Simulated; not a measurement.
```xyz
32
Lattice="0.0000 -0.0005 7.9448 7.9418 0.0001 0.0000 0.0001 7.9306 -0.0005" Properties=species:S:1:pos:R:3 pbc="T T T"
Pd     3.9676     0.0030     0.0006
Pd     5.9549     1.9641    -0.0109
Pd     5.9550     0.0025     1.9820
Pd     0.0030     0.0115     0.0097
Pd     1.9872     1.9778     0.0005
Pd     3.9599     3.9632    -0.0099
Pd     5.9421     5.9677    -0.0010
Pd     1.9869     0.0022     1.9810
Pd     3.9589     1.9566     1.9728
Au     5.9536     3.9635     1.9592
Pd     3.9692     0.0020     3.9724
Pd     5.9535     1.9475     3.9806
Pd     5.9430     0.0117     5.9620
Pd     0.0118     3.9529    -0.0001
Pd     1.9989     5.9526     0.0106
Pd     0.0117     1.9582     1.9736
Pd     1.9889     3.9633     1.9612
Pd     3.9600     5.9735     1.9746
Pd     0.0012     0.0113     3.9626
Pd     1.9889     1.9523     3.9722
Au     3.9580     3.9637     3.9839
Pd     5.9452     5.9830     3.9700
Pd     1.9989     0.0124     5.9638
Pd     3.9688     1.9677     5.9727
Pd     5.9462     3.9526     5.9837
Pd     0.0118     5.9731     1.9721
Au     0.0142     3.9507     3.9719
Pd     1.9958     5.9769     3.9617
Pd     0.0019     1.9649     5.9727
Pd     1.9952     3.9529     5.9806
Pd     3.9687     5.9634     5.9720
Au     0.0018     5.9648     5.9733
```

The numbers are results of PBE (plane waves to 420 eV, PAW), not measurements. Scalar-relativistic, without spin–orbit coupling. Its k-point mesh 5×5×5, Fermi–Dirac width 0.05 eV.

Question: Give the composition and order of this alloy cell, and its volume and bond lengths.

Answer: A 32-atom cell of (Au,Pd) started in the face-centred cubic structure, site fractions Au 0.125, Pd 0.875, short-range order 0.00 among the nearest mixed sites of the first mixed sublattice (0 is random, a negative value favours unlike neighbours), space group P1 at the end.
| Item | Value |
|---|---|
| volume per atom | 15.64 Å³ |
| Pd–Pd bonds (within 1.22 times the sum of covalent radii) | 2.801 Å on average, from 2.765 to 2.860 (147) |
| Au–Pd bonds (within 1.22 times the sum of covalent radii) | 2.824 Å on average, from 2.799 to 2.859 (42) |
| Au–Au bonds (within 1.22 times the sum of covalent radii) | 2.840 Å on average, from 2.839 to 2.843 (3) |
